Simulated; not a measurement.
## PBE against r2SCAN: CsSnI3, pressure 0.7 GPa

The reference is CsSnI₃ in the cubic perovskite structure (space group Pm-3m, No. 221; a = 6.2713 Å).

(Cell as relaxed with PBE.)

Levels (PAW): PBE (420 eV, scalar-relativistic without spin-orbit coupling); r2SCAN (500 eV, no spin-orbit coupling).

Each level relaxes its own structure.

```json
[
 {"base": "volume per atom", "PBE": "49.33 Å³", "r2SCAN": "48.23 Å³"},
 {"base": "lattice parameter a", "PBE": "6.271 Å", "r2SCAN": "6.224 Å"},
 {"base": "band gap", "PBE": "0.45 eV", "r2SCAN": "0.46 eV"}
]
```

One thing is altered: a hydrostatic pressure of 0.7 GPa.

| quantity | PBE | r2SCAN |
|---|---|---|
| mean gap deformation potential ΔEg/Δln V | +4.4 eV | … |
| lattice parameter a | 6.199 Å | … |

### Question
What does r2SCAN give?

### Answer

- mean gap deformation potential ΔEg/Δln V, r2SCAN: +4.9 eV
- lattice parameter a, r2SCAN: 6.148 Å

PBE's mean gap deformation potential ΔEg/Δln V lies 0.56 eV below r2SCAN's; PBE's lattice parameter a lies 0.051 Å above r2SCAN's (0.8 %). Neither level is exact; r2SCAN is the comparison here, not a measurement.

Spin-orbit coupling, missing from the scalar runs, can matter with I. Load acts through the strain it causes; cell and atoms are relaxed under it. Stability against distortions was not tested. Many cubic perovskites are stable only at high temperature; tilts and polar distortions were not tested.
